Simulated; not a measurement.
A structure of (Hf,Y)(O,F)O alloy cell Hf7YFO15 (polar orthorhombic (Pca2_1) start) off equilibrium:

```yaml
crystal:
  lattice:
    - [5.29437, 5.07935, 5.12597]
    - [-5.32530, 5.12861, -5.14286]
    - [-5.32261, 5.11162, 5.12319]
  atoms:
    - { symbol: Hf, position: [0.15184, 0.51113, 0.60486] }
    - { symbol: Hf, position: [0.14544, 0.01261, 0.10491] }
    - { symbol: Hf, position: [0.64749, 0.51040, 0.09924] }
    - { symbol: Y, position: [0.64243, 0.02223, 0.60613] }
    - { symbol: Hf, position: [0.85685, 0.49802, 0.37099] }
    - { symbol: Hf, position: [0.85014, 0.99760, 0.88796] }
    - { symbol: Hf, position: [0.35064, 0.49671, 0.88585] }
    - { symbol: Hf, position: [0.34760, 0.00112, 0.38558] }
    - { symbol: Hf, position: [0.36725, 0.26410, 0.63791] }
    - { symbol: Hf, position: [0.35925, 0.75782, 0.14021] }
    - { symbol: Y, position: [0.86844, 0.26053, 0.12753] }
    - { symbol: Hf, position: [0.88252, 0.77822, 0.64564] }
    - { symbol: Hf, position: [0.62710, 0.73412, 0.34046] }
    - { symbol: Hf, position: [0.62008, 0.23262, 0.86579] }
    - { symbol: Hf, position: [0.13960, 0.74422, 0.85351] }
    - { symbol: Hf, position: [0.13171, 0.25016, 0.35306] }
    - { symbol: O, position: [0.21604, 0.34199, 0.51184] }
    - { symbol: O, position: [0.21429, 0.84004, 0.01283] }
    - { symbol: O, position: [0.71134, 0.35834, 0.99033] }
    - { symbol: F, position: [0.71764, 0.83567, 0.50163] }
    - { symbol: F, position: [0.78554, 0.53970, 0.62249] }
    - { symbol: O, position: [0.77873, 0.00038, 0.12808] }
    - { symbol: O, position: [0.28554, 0.52399, 0.12694] }
    - { symbol: O, position: [0.28950, 0.02402, 0.63084] }
    - { symbol: O, position: [0.10238, 0.09457, 0.87493] }
    - { symbol: O, position: [0.09372, 0.59286, 0.38199] }
    - { symbol: O, position: [0.58907, 0.08636, 0.36838] }
    - { symbol: O, position: [0.60843, 0.60396, 0.86078] }
    - { symbol: O, position: [0.89675, 0.77083, 0.26557] }
    - { symbol: O, position: [0.89673, 0.27345, 0.76420] }
    - { symbol: O, position: [0.38976, 0.75958, 0.77446] }
    - { symbol: O, position: [0.39620, 0.27311, 0.26154] }
    - { symbol: O, position: [0.59697, 0.48067, 0.37251] }
    - { symbol: O, position: [0.59416, 0.98462, 0.89628] }
    - { symbol: O, position: [0.10977, 0.49273, 0.86145] }
    - { symbol: O, position: [0.08999, 0.98623, 0.38249] }
    - { symbol: O, position: [0.40334, 0.27067, 0.86151] }
    - { symbol: O, position: [0.39745, 0.76306, 0.36140] }
    - { symbol: O, position: [0.91233, 0.28654, 0.36154] }
    - { symbol: O, position: [0.90637, 0.77716, 0.86537] }
    - { symbol: O, position: [0.62668, 0.26289, 0.61262] }
    - { symbol: O, position: [0.61057, 0.72671, 0.10959] }
    - { symbol: O, position: [0.12946, 0.23884, 0.10956] }
    - { symbol: O, position: [0.11232, 0.73952, 0.61293] }
    - { symbol: O, position: [0.39485, 0.52492, 0.62394] }
    - { symbol: O, position: [0.37785, 0.02087, 0.13455] }
    - { symbol: O, position: [0.88728, 0.53135, 0.12222] }
    - { symbol: O, position: [0.89060, 0.01873, 0.62958] }
```

The numbers are results of PBE (plane waves to 420 eV, PAW), not measurements. No spin–orbit coupling. Its k-point mesh 3×3×3, Fermi–Dirac width 0.01 eV.

Question: What forces act on the atoms (eV/Å, in the order given), and what is the pressure?

Answer: 
| atom | Fx | Fy | Fz |
|---|---|---|---|
| Hf1 | -0.043 | 0.066 | -0.044 |
| Hf2 | -0.121 | 0.002 | 0.115 |
| Hf3 | 0.053 | -0.028 | 0.124 |
| Y4 | -0.202 | 0.018 | -0.144 |
| Hf5 | 0.166 | -0.120 | -0.114 |
| Hf6 | 0.033 | -0.087 | 0.007 |
| Hf7 | 0.044 | 0.068 | 0.071 |
| Hf8 | 0.084 | -0.010 | 0.165 |
| Hf9 | 0.064 | 0.018 | 0.049 |
| Hf10 | 0.041 | 0.056 | 0.065 |
| Y11 | -0.013 | -0.051 | -0.049 |
| Hf12 | -0.127 | 0.075 | 0.014 |
| Hf13 | 0.084 | -0.137 | 0.039 |
| Hf14 | -0.028 | 0.037 | 0.068 |
| Hf15 | -0.061 | -0.068 | 0.010 |
| Hf16 | 0.062 | -0.104 | 0.117 |
| O17 | -0.035 | -0.013 | -0.025 |
| O18 | -0.027 | -0.005 | -0.024 |
| O19 | 0.064 | 0.094 | 0.070 |
| F20 | -0.097 | 0.080 | 0.025 |
| F21 | 0.111 | 0.004 | 0.027 |
| O22 | -0.080 | 0.240 | -0.046 |
| O23 | -0.019 | -0.064 | -0.048 |
| O24 | 0.063 | -0.004 | 0.032 |
| O25 | 0.014 | 0.054 | -0.086 |
| O26 | -0.004 | 0.013 | -0.023 |
| O27 | 0.141 | 0.247 | 0.132 |
| O28 | -0.023 | 0.002 | -0.058 |
| O29 | -0.026 | -0.085 | 0.043 |
| O30 | -0.026 | -0.071 | -0.104 |
| O31 | 0.100 | 0.249 | -0.131 |
| O32 | -0.026 | -0.047 | -0.013 |
| O33 | 0.000 | -0.049 | 0.050 |
| O34 | 0.024 | -0.082 | -0.101 |
| O35 | -0.152 | -0.103 | 0.097 |
| O36 | 0.003 | -0.031 | -0.082 |
| O37 | -0.029 | 0.034 | -0.054 |
| O38 | -0.027 | 0.078 | -0.073 |
| O39 | -0.014 | -0.171 | -0.006 |
| O40 | 0.009 | 0.119 | -0.041 |
| O41 | 0.157 | -0.189 | 0.107 |
| O42 | -0.070 | 0.029 | -0.067 |
| O43 | -0.088 | -0.080 | -0.071 |
| O44 | 0.054 | -0.095 | 0.087 |
| O45 | -0.039 | 0.123 | 0.042 |
| O46 | -0.002 | 0.071 | -0.062 |
| O47 | 0.053 | -0.082 | 0.068 |
| O48 | -0.044 | -0.003 | -0.158 |

Pressure: 2.47 GPa.
